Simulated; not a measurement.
## Amorphous Ge15Te60

It comes from a melt-quench run on a machine-learned potential (CHGNet), relaxed afterwards by DFT. The hot cell started wider than the set density and was brought back towards it in steps. It is the lowest in DFT energy of 4 quenches. It is a model cell: composition and starting density were chosen by hand, and all elements were melted together. The geometry includes D3(BJ) dispersion.

These are PBE-D3(BJ), scalar-relativistic without spin-orbit coupling, PAW (unnamed code default set, large-core Te) (plane waves to 420 eV) values and carry that method's errors. Geometry, pressure, stress and energy are those of the PBE run. Its sampling: a 2×2×2 Γ-centred mesh; Fermi-Dirac width 0.05 eV; no spin polarisation. The levels at the Fermi energy are partly filled. A closed spacing in one fast-quenched cell at PBE doesn't show the material to be a metal.

The number of atoms in the cell is 75. The density (volume relaxed, with D3(BJ)) comes out as 6.62 g/cm³, the volume per atom is 197.5 bohr^3 and the pressure on a 2×2×2 Γ-centred mesh is 1.18 GPa. The largest force and stress component on that mesh (the relaxation ran on the zone centre alone) is 0.46 eV/Å and 1.9 GPa. The energy relative to trigonal Te + rhombohedral GeTe (lowest mix at this level among the phases computed, not always the ambient ones) is 0.167 eV/atom. The gap on a 2×2×2 Γ-centred mesh (PBE) comes out as within the smearing (under twice its width).

Bonds are counted up to Ge-Ge 2.85 Å, Ge-Te 3.18 Å, Te-Te 3.31 Å.

```yaml
Mean coordination of Ge: 4.80 (7 with 4, 4 with 5, 4 with 6)
Mean coordination of Te: 4.07 (1 with 2, 12 with 3, 32 with 4, 12 with 5, 3 with 6)
Mean Te-Te bond: 3.089 Å (spread 0.132 Å, 86 counted)
Mean Ge-Te bond: 2.864 Å (spread 0.133 Å, 72 counted)
```

Its density started from a set value of 5.80 g/cm³. The quench (nominally 42 K/ps over its main leg) was far faster than any real one, so the model tends to hold more defects than a real film. A cell of this size samples the disorder only roughly. Volume and shape were free in the relaxation. Stress components on the final sampling reach 1.9 GPa. On a 2×2×2 Γ-centred mesh force components of up to 0.46 eV/Å stay, since the relaxation ran on the zone centre alone.
